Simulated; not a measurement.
Cs$_{2}$O (R-3m), PBEsol, rigid bands run with an electronic-structure code: N_v = 4.95e20 cm⁻³ at 300 K and a hole conductivity mass of 3.80 mₑ.

Question: For 1e16 holes per cm³ at 300 K, place the Fermi level, estimate the Seebeck coefficient of a parabolic band with constant τ, and give mobility and conductivity for τ = 10 fs.

Answer: The level lies k_BT ln(N_v/p) = 0.279 eV above the valence-band maximum. S ≈ +(k_B/e)[ln(N_v/p) + 5/2] = 1147 μV/K, against 1141 μV/K from the full bands (mean over directions). μ = eτ/m = 4.63 cm²/(V·s) and σ = peμ = 0.00742 S/cm. τ is assumed, not computed.

Band transport and this doping are assumed; polarons and phonon drag are left out. Spin-orbit coupling is left out; where it splits the top of the valence band, N_v and the p-type Seebeck coefficient come out somewhat high without it.

Formula and space group known from diffraction (Crystallography Open Database), not checked to be the room-temperature form: Cs2O (R-3m).
